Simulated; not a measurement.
Data:

```
CELL_PARAMETERS angstrom
      3.97498     0.00000     0.00000
      0.00000     4.03183     0.00000
      0.00000     0.00000     4.11021
ATOMIC_POSITIONS crystal
  Nb 0.50000 0.50000 0.45206
  K  0.00000 0.00000 0.93528
  O  0.50000 0.50000 0.90034
  O  0.50000 0.00000 0.41212
  O  0.00000 0.50000 0.40621
```

No spin polarisation.

The values are results of DFT with r2SCAN, PAW potentials and a 500 eV plane-wave cutoff, spin-orbit coupling left out, earlier PAW set, not measurements. Settings: 8×8×8 k-points, 0.05 eV Fermi–Dirac smearing.

### Question
What smallest direct gap does the calculation give?

### Answer
2.82 eV.

### Question
What gap character does the calculation give?

### Answer
Indirect, R → Γ.

### Question
What pressure (mean of the normal stresses, compression positive) does the calculation give?

### Answer
-2.44 GPa.

The cells carry an imposed strain or load. No phonon test of stability was made. The cell was made from KNbO3 (space group P4mm, No. 99) by this change: uniaxial strain ε_yy = +1.43 %. This is not the structure that KNbO3 has at room temperature and ambient pressure.
